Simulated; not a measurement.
Worked calculations on one periodic cell of amorphous Si$_{30}$N$_{40}$: Si30N40, 70 atoms, volume 758.4 Å³, made by a melt-quench on the CHGNet potential and relaxed with DFT. N atoms were pushed apart under 1.9 Å during the dynamics, to hinder bonds among them. It is a model cell: composition and starting density were chosen by hand, and all elements were melted together. Cycles of charging were run to anneal it. The numbers are results of PBE, scalar-relativistic without spin-orbit coupling (plane waves to 420 eV, PAW), not measurements. Sampling: a 2×2×2 Γ-centred mesh; Fermi-Dirac width 0.02 eV; no spin polarisation. Its volume was relaxed, its shape was free, and it stands at a mean pressure of 0.1 GPa with stress components up to 0.1 GPa; the relaxation ran on the zone centre alone. Its density went from a set 3.08 to 3.07 g/cm³. The cell is small and was quenched far faster than a real film, so it is one sample of the glass.

Total energies at the same level (extrapolated to zero smearing): the glass cell -34486.386 eV at 0.1 GPa; beta Si3N4, relaxed, -6901.8097 eV for 14 atoms.

Q: How much energy would crystallisation to that phase release at 0 K?

A: Per atom: -34486.386/70 − (-6901.8097/14) = -492.6627 − (-492.9864) = +0.3237 eV. A formula unit has 7 atoms, so this is 7 × 0.3237 = 2.266 eV, or 219 kJ/mol (1 eV = 96.485 kJ/mol). Read it as an upper bound for a slowly cooled glass; no measured value is set beside it.

Q: Count formal charges (Si +4, N -3). What does the count lead one to expect at the Fermi level, and what does the calculation give?

A: 30 × (+4) + 40 × (-3) = 0. The charges balance, so the anion-derived valence states can be full and a gap can open. On this mesh the highest filled and lowest empty level lie 2.23 eV apart, the PBE gap of this cell, with a localised state at one edge or both.

Four energies for a hole at PBE on the zone centre alone (charged cells in a uniform background, spin-polarised): neutral at the neutral geometry -34486.026 eV; charged at the neutral geometry -34493.844 eV; charged and relaxed -34494.062 eV; neutral at the charged geometry -34485.615 eV.

Q: Find the two relaxation energies and their sum, the reorganisation energy.

A: On charging: -34493.844 − (-34494.062) = 0.218 eV. On discharging: -34485.615 − (-34486.026) = 0.411 eV. The sum is 0.629 eV. The carrier's level spreads over 4 of the 70 atoms' worth, so it counts as localised, most on one N atom with neighbours Si 1.65 Å, Si 1.66 Å (neutral geometry). The values are uncorrected: the image energy of a point charge in this cell, 2.84 × 14.40 / (2 × 9.1) = 2.2 eV before screening, is screened by electrons alone at the fixed geometry and by ions too after relaxing, and the carrier can be spread before it relaxes, so each term can be off by up to that value times 1/ε∞, some tenths of an eV. PBE's self-interaction favours spread-out carriers, so a hybrid can localise more.

The cell was scaled and its atoms relaxed again at each volume (the zone centre alone): 690.1 Å³, 17.79 GPa; 712.9 Å³, 11.19 GPa; 758.4 Å³, 0.00 GPa.

Q: Estimate the bulk modulus over this range from B = −dP/d ln V.

A: Between the ends: −(0.00 − 17.79) / ln(758.4/690.1) = 189 GPa, a mean over the range at 0 K with the atoms relaxed.
